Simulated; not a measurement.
## Effect of pressure 9 GPa on BaTiO3

The parent structure is BaTiO₃ in the cubic perovskite structure (space group Pm-3m, No. 221; a = 3.970 Å).

The change: cell and atoms relaxed at a pressure of 9 GPa.

The values are results of Kohn–Sham DFT with the PBEsol functional, run with PAW and 420 eV plane waves, spin-orbit coupling left out, not measurements. k-mesh 8×8×8 (Γ-centred); smearing 0.05 eV (Fermi–Dirac).

The volume per atom decreases by 0.55 Å³, from 12.51 Å³ to 11.96 Å³ and the density rises by 0.286 g/cm³ (6.19 g/cm³ → 6.47 g/cm³). The shortest interatomic distance drops by 0.030 Å to 1.955 Å and the enthalpy H = E + PV relative to the base's energy comes out as +0.69 eV/atom. The band gap rises by 0.09 eV to 1.91 eV and the gap character remains indirect, R → Γ. The smallest direct gap rises by 0.032 eV, from 1.89 eV to 1.93 eV and the mean gap deformation potential ΔEg/Δln V amounts to -2.0 eV.

Final structure:

```
CELL_PARAMETERS angstrom
      3.91060     0.00000     0.00000
      0.00000     3.91060     0.00000
      0.00000     0.00000     3.91060
ATOMIC_POSITIONS crystal
  Ba 0.00000 0.00000 0.00000
  Ti 0.50000 0.50000 0.50000
  O  0.00000 0.50000 0.50000
  O  0.50000 0.50000 0.00000
  O  0.50000 0.00000 0.50000
```

Load acts through the strain it causes; cell and atoms are relaxed under it. Whether these cells are dynamically stable was not tested. No other phases were tried under pressure. The final runs are not spin-polarised. Many cubic perovskites are stable only at high temperature; tilts and polar distortions were not tested. This is not the structure that BaTiO3 has at room temperature and ambient pressure.
